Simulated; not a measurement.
We look at the strain energy of Zn, cell A over cell B. The value is E(A) − E(B), in meV per atom.

A: Zn (hcp, P6₃/mmc), 2 atoms in the cell, strained: lattice held at the given values, k-point mesh 20×20×9 on the run's own vectors.
```
CELL_PARAMETERS angstrom
      2.62081     0.00000     0.00000
     -1.31041     2.26969     0.00000
      0.00000     0.00000     5.11059
ATOMIC_POSITIONS crystal
  Zn 0.00000 0.00000 0.00000
  Zn 0.33333 0.66667 0.50000
```

B: Zn (hcp, P6₃/mmc), 2 atoms in the cell, strained: lattice held at the given values, k-point mesh 20×20×9 on the run's own vectors.
```
CELL_PARAMETERS angstrom
      2.66433     0.00000     0.00000
     -1.33217     2.30738     0.00000
      0.00000     0.00000     4.94500
ATOMIC_POSITIONS crystal
  Zn 0.00000 0.00000 0.00000
  Zn 0.33333 0.66667 0.50000
```

Computed with an electronic-structure code (plane waves, PAW), its PAW set soft_1, cutoff 420 eV, 500 eV for r2SCAN. The structures are at rest with PBE+D3(BJ), within the held lattices; other levels are single points on them. Neutral cells; Fermi-Dirac smearing of at most 0.10 eV in the solids, energies taken to zero width. The lattices are those relaxed with PBE+D3(BJ) or held as stated, so at other levels the solids can be strained, which adds to the spread. A dispersion term (D3(BJ), or D4 for r2SCAN) was computed beside these levels and is taken off wherever the name lacks it. Nuclei at rest; no vibrational terms.

### Question
Estimate the value that PBE returns for this input.

### Answer
-1 meV/atom for A less B, too close to call.

### Question
What do the other levels give, and how wide is the spread?

### Answer
```tsv
Functional	value (meV/atom)	less PBE
PBE+D3(BJ)	-2	-1
r2SCAN	-6	-5
r2SCAN+D4	-6	-5
```

The levels span 5 meV/atom, from r2SCAN (-6) to PBE (-1).

The program is an electronic-structure code.
